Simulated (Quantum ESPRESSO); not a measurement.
Output of a Quantum ESPRESSO run (abridged):

```
     Message from routine setup:
     using ibrav=0 with symmetry is DISCOURAGED, use correct ibrav instead
     G-vector sticks info
     --------------------
     sticks:   dense  smooth     PW     G-vecs:    dense   smooth      PW
     Sum         673     349    109                14263     5051     901

     bravais-lattice index     =            0
     lattice parameter (alat)  =       5.5723  a.u.
     unit-cell volume          =     147.3099 (a.u.)^3
     number of atoms/cell      =            2
     number of atomic types    =            2
     number of electrons       =        18.00
     number of Kohn-Sham states=           13
     kinetic-energy cutoff     =      40.0000  Ry
     charge density cutoff     =     320.0000  Ry
     scf convergence threshold =      1.0E-11
     mixing beta               =       0.5000
     number of iterations used =            8  plain     mixing
     Exchange-correlation= SLA  PZ   NOGX NOGC
                           (   1   1   0   0   0   0   0)

     crystal axes: (cart. coord. in units of alat)
               a(1) = (   1.000000   0.000000   0.000000 )
               a(2) = (  -0.500000   0.866025   0.000000 )
               a(3) = (   0.000000   0.000000   0.983075 )

     reciprocal axes: (cart. coord. in units 2 pi/alat)
               b(1) = (  1.000000  0.577350 -0.000000 )
               b(2) = (  0.000000  1.154701  0.000000 )
               b(3) = (  0.000000 -0.000000  1.017217 )

     ./ta_lda_v1.uspp.F.UPF
     Pseudo is Ultrasoft + core correction, Zval = 13.0
     Using radial grid of  921 points,  7 beta functions with:
     Q(r) pseudized with  6 coefficients,  rinner =    1.300   1.300   1.300
                                                       1.300   1.300   1.300
                                                       1.300

     ./n_lda_v1.2.uspp.F.UPF
     Pseudo is Ultrasoft + core correction, Zval =  5.0
     Using radial grid of  729 points,  4 beta functions with:
     Q(r) pseudized with  8 coefficients,  rinner =    0.900   0.900   0.900

     atomic species   valence    mass     pseudopotential
     Ta               13.00   180.94790     Ta( 1.00)
     N                 5.00    14.00700     N ( 1.00)

     12 Sym. Ops. (no inversion) found

   Cartesian axes

     site n.     atom                  positions (alat units)
         1        Ta     tau(   1) = (   0.0000000   0.0000000   0.4915373  )
         2        N      tau(   2) = (   0.5000000   0.2886751   0.0000000  )

     number of k points=   126  Fermi-Dirac smearing, width (Ry)=  0.0073

     Number of k-points >= 100: set verbosity='high' to print them.

     Dense  grid:    14263 G-vectors     FFT dimensions: (  32,  32,  32)

     Smooth grid:     5051 G-vectors     FFT dimensions: (  24,  24,  24)

     Initial potential from superposition of free atoms

     starting charge      17.9991, renormalised to      18.0000

     negative rho (up, down):  9.483E-02 0.000E+00

     Self-consistent Calculation

     iteration #  1     ecut=    40.00 Ry     beta= 0.50
     Davidson diagonalization with overlap
     ethr =  1.00E-02,  avg # of iterations =  2.0

     negative rho (up, down):  9.699E-02 0.000E+00

     total energy              =    -162.11579121 Ry
     estimated scf accuracy    <       0.40303063 Ry

     iteration #  2     ecut=    40.00 Ry     beta= 0.50
     Davidson diagonalization with overlap
     ethr =  2.24E-03,  avg # of iterations =  2.3

     negative rho (up, down):  9.799E-02 0.000E+00

     total energy              =    -162.23061497 Ry
     estimated scf accuracy    <       0.24935833 Ry

     iteration #  3     ecut=    40.00 Ry     beta= 0.50
     Davidson diagonalization with overlap
     ethr =  1.39E-03,  avg # of iterations =  2.0

     negative rho (up, down):  9.960E-02 0.000E+00

     total energy              =    -162.27357977 Ry
     estimated scf accuracy    <       0.00245692 Ry

   [... 5 blocks of this kind left out ...]

     iteration #  9     ecut=    40.00 Ry     beta= 0.50
     Davidson diagonalization with overlap
     ethr =  8.58E-12,  avg # of iterations =  3.0

     negative rho (up, down):  9.999E-02 0.000E+00

     total energy              =    -162.27401684 Ry
     estimated scf accuracy    <          5.5E-10 Ry

     iteration # 10     ecut=    40.00 Ry     beta= 0.50
     Davidson diagonalization with overlap
     ethr =  3.08E-12,  avg # of iterations =  1.9

     negative rho (up, down):  9.999E-02 0.000E+00

     End of self-consistent calculation

     Number of k-points >= 100: set verbosity='high' to print the bands.

     the Fermi energy is    19.5713 ev

!    total energy              =    -162.27401684 Ry
     estimated scf accuracy    <          7.6E-13 Ry
     smearing contrib. (-TS)   =      -0.00024413 Ry
     internal energy E=F+TS    =    -162.27377271 Ry

     The total energy is F=E-TS. E is the sum of the following terms:
     one-electron contribution =      -7.49563667 Ry
     hartree contribution      =      15.22755486 Ry
     xc contribution           =     -47.48499180 Ry
     ewald contribution        =    -122.52069910 Ry

     convergence has been achieved in  10 iterations

     negative rho (up, down):  9.999E-02 0.000E+00

     Forces acting on atoms (cartesian axes, Ry/au):

     atom    1 type  1   force =     0.00000000    0.00000000    0.00000000
     atom    2 type  2   force =     0.00000000   -0.00000000    0.00000000

     Total force =     0.000000     Total SCF correction =     0.000000

     negative rho (up, down):  9.999E-02 0.000E+00
          total   stress  (Ry/bohr**3)                   (kbar)     P=     -168.93
  -0.00108119   0.00000000  -0.00000000         -159.05        0.00       -0.00
   0.00000000  -0.00108119   0.00000000            0.00     -159.05        0.00
   0.00000000   0.00000000  -0.00128275            0.00        0.00     -188.70

   JOB DONE.
```

Question: Write an input that gives this output.

Answer: Other spellings and defaults could give the same log, and not every line can be read from it. The input that was run (DFT, LDA (PZ), plane waves, GBRV 1.5 ultrasoft (LDA) pseudopotentials):

```fortran
&CONTROL
   calculation = 'scf'
   prefix = 'TaN'
   outdir = './tmp'
   pseudo_dir = './'
   tprnfor = .true.
   tstress = .true.
/
&SYSTEM
   ibrav = 0
   nat = 2
   ntyp = 2
   ecutwfc = 40
   ecutrho = 320
   occupations = 'smearing'
   smearing = 'fd'
   degauss = 0.0073499
/
&ELECTRONS
   conv_thr = 1.0e-11
   mixing_beta = 0.5
/
ATOMIC_SPECIES
Ta   180.9479  ta_lda_v1.uspp.F.UPF
N     14.0070  n_lda_v1.2.uspp.F.UPF
CELL_PARAMETERS {angstrom}
   2.948759960     0.000000000     0.000000000
  -1.474379980     2.553701035     0.000000000
   0.000000000     0.000000000     2.898851000
ATOMIC_POSITIONS {alat}
Ta    0.000000000    0.000000000    0.491537297
N     0.500000000    0.288675135    0.000000000
K_POINTS {automatic}
13 13 11  0 0 0
```

The starting cell comes from a database of computed structures (which also holds hypothetical and non-ambient phases and stackings), without a prior relaxation at this level. Its lattice was rescaled by up to half a per cent. Spin polarisation is off. With a pressure of about -17 GPa the cell is away from its equilibrium volume at this level.
